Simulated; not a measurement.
**Defect calculation: B on the C site (B_C) in 6H silicon carbide**

Computed with PBE, PAW (plane waves to 420 eV). Cell: 144 sites, 3×2×1 repeats of a cell of 24 atoms; final energies on a 2×2×1 shifted mesh. Site at the start: the C(h) site. Finite-size correction: monopole term and site-potential alignment. Dielectric constants: PBE linear response of the host. Host gap at this level: 2.01 eV. These values are not converged in cell size to better than tenths of an eV. The semilocal functional narrows the gap, so deep levels can fall outside it. Spin–orbit coupling is left out. Each state is the lowest found from its start.

Formation energies E_f are given with the Fermi level at the valence-band maximum. Chemical conditions: C-rich (Δμ(C) = 0.00 eV, Δμ(B) = -0.13 eV, bounded by B4C (Cm); only phases computed here count, gases as isolated molecules at 0 K); Si-rich (Δμ(C) = -0.41 eV, Δμ(B) = -0.023 eV, bounded by B4C (Cm); only phases computed here count, gases as isolated molecules at 0 K). Reference phases: B: alpha boron, C: graphite.

Charges with a result: +1, 0, −1. Others weren't obtained, and one of them could lie lower, also by skipping a charge.

```tsv
charge	moment (μB)	largest move off a lattice site (Å)	image correction with alignment (eV)	E_f, C-rich (eV)	E_f, Si-rich (eV)	above the lowest spin state (eV)
+1†	0.0	0.07	0.08	–	–	0.00
+1†	not spin-polarised	0.07	0.08	–	–	0.00
0	1.0	0.06	0.00	2.41	1.90	0.00
−1	not spin-polarised	0.04	0.16	2.76	2.25	0.00
```

† Not settled in this cell, so no level is given: charge +1: level within 0.1 eV of a band edge or past it.

Starting moments that weren't kept: charge +1 began with 2 μB and ended with 0.0.

Transition levels above the valence-band maximum: ε(0/−1) = 0.35 eV. On the lower envelope of the bound states, inside the gap: (0/−1) at 0.35 eV.

Flagged in the runs: a host whose relaxation on this sampling wasn't shown to rest.
